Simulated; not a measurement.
Consider the energy of the reaction as written. Reaction: 4 cell B → cell A. A negative value means that the right-hand side lies lower.

Cell A: a stack of composition Cr20Fe24 built on Fe (bcc, Im-3m) (100), with 24 atoms on that crystal's sites, 44 atoms, square cell of 5.66 Å (32.1 Å²), symmetry Cm within 0.02 Å, 14.2 Å thick under 16 Å of vacuum, in-plane vectors held at the crystal's, which may strain the added film; planes from bottom to top: Fe4 × 2 | CrFe3 | Cr3Fe | Cr4 × 4 | Fe4 × 3; spin state with PBE: the larger moments parallel, weaker ones partly opposed, net moment 56.4 μB a cell (absolute 74.6 μB), k-point mesh 6×6×1.
```
CELL_PARAMETERS angstrom
      5.66368     0.00000     0.00000
      0.00000     5.66368     0.00000
      0.00000     0.00000    30.13458
ATOMIC_POSITIONS crystal
  Fe 0.99839 0.99839 0.26404
  Fe 0.25025 0.25025 0.30953
  Cr 0.99963 0.99963 0.35893
  Fe 0.24936 0.24936 0.40495
  Cr 0.99917 0.99917 0.45280
  Cr 0.25043 0.25043 0.49950
  Cr 0.00046 0.00046 0.54762
  Cr 0.25004 0.25004 0.59445
  Fe 0.00018 0.00018 0.64124
  Fe 0.25020 0.25020 0.69003
  Fe 0.00019 0.00019 0.73631
  Fe 0.99758 0.50115 0.26402
  Fe 0.24946 0.74926 0.30989
  Fe 0.99995 0.49825 0.35834
  Cr 0.24814 0.74905 0.40543
  Cr 0.99973 0.50051 0.45239
  Cr 0.25017 0.75003 0.50004
  Cr 0.00046 0.50023 0.54738
  Cr 0.25005 0.75007 0.59470
  Fe 0.00019 0.50011 0.64119
  Fe 0.25015 0.75014 0.69009
  Fe 0.00014 0.50018 0.73631
  Fe 0.50115 0.99758 0.26402
  Fe 0.74926 0.24946 0.30989
  Fe 0.49825 0.99995 0.35834
  Cr 0.74905 0.24814 0.40543
  Cr 0.50051 0.99973 0.45239
  Cr 0.75003 0.25017 0.50004
  Cr 0.50023 0.00046 0.54738
  Cr 0.75007 0.25005 0.59470
  Fe 0.50011 0.00019 0.64119
  Fe 0.75014 0.25015 0.69009
  Fe 0.50018 0.00014 0.73631
  Fe 0.50174 0.50174 0.26381
  Fe 0.74970 0.74970 0.31048
  Fe 0.50012 0.50012 0.35875
  Cr 0.75203 0.75203 0.40515
  Cr 0.50255 0.50255 0.45261
  Cr 0.74968 0.74968 0.50035
  Cr 0.50025 0.50025 0.54761
  Cr 0.75011 0.75011 0.59470
  Fe 0.50013 0.50013 0.64124
  Fe 0.75016 0.75016 0.69005
  Fe 0.50020 0.50020 0.73631
```

Cell B: a stack of composition Cr5Fe6 built on Cr (bcc, Im-3m) (100), with 5 atoms on that crystal's sites, 11 atoms, square cell of 2.86 Å (8.2 Å²), symmetry P4/mmm within 0.02 Å, 14.1 Å thick under 16 Å of vacuum, in-plane vectors held at the crystal's, which may strain the added film; planes from bottom to top: Fe × 3 | Cr × 5 | Fe × 3; spin state with PBE: larger moments up on the 6 Fe and down on the middle Cr atom, weaker ones on other Cr atoms (−0.83 μB next to Fe), net moment 14.1 μB a cell, k-point mesh 16×16×1.
```xyz
11
Lattice="2.8642 0.0000 0.0000 0.0000 2.8642 0.0000 0.0000 0.0000 30.2959" Properties=species:S:1:pos:R:3 pbc="T T T"
Fe     0.0000     0.0000     8.0941
Fe     1.4321     1.4321     9.4592
Fe     0.0000     0.0000    10.9149
Cr     1.4321     1.4321    12.3049
Cr     0.0000     0.0000    13.7168
Cr     1.4321     1.4321    15.1479
Cr     0.0000     0.0000    16.5791
Cr     1.4321     1.4321    17.9910
Fe     0.0000     0.0000    19.3809
Fe     1.4321     1.4321    20.8366
Fe     0.0000     0.0000    22.2017
```
Directions of the spins with PBE, in the order of the atoms (0 for weaker moments, which needn't vanish): + + + 0 0 - 0 0 + + +.

Computed with an electronic-structure code (plane waves, PAW), the program's default PAW set, cutoff 420 eV. The structures are at rest with PBE, within the held lattices. Neutral cells; Fermi-Dirac smearing of at most 0.10 eV in the solids, energies taken to zero width. Larger cells are relaxed from a start prepared with the learned potential CHGNet, on a coarser mesh till forces fall under 0.03 eV/Å, which some starts already meet. A dispersion term (D3(BJ), or D4 for r2SCAN) was computed beside these levels and is taken off wherever the name lacks it. Space groups of crystals are read within 0.01 Å. Nuclei at rest; no vibrational terms. No structure search was made; lower ones may exist. Spin states are those reached from the starting moments, not proven ground states. Values are for these cell sizes. The cells' k-point meshes differ in density, so the last digit is unsettled. Cell A has symmetry Cm within 0.02 Å and got no random move, so less symmetric positions, which may lie lower, weren't tried. Cell B has symmetry P4/mmm within 0.02 Å and got no random move, so less symmetric positions, which may lie lower, weren't tried.

Question: What is the computed value (PBE)?

Answer: 0.20 eV, for 4 cell B → cell A.

The program is a quantum-chemistry and plane-wave code.
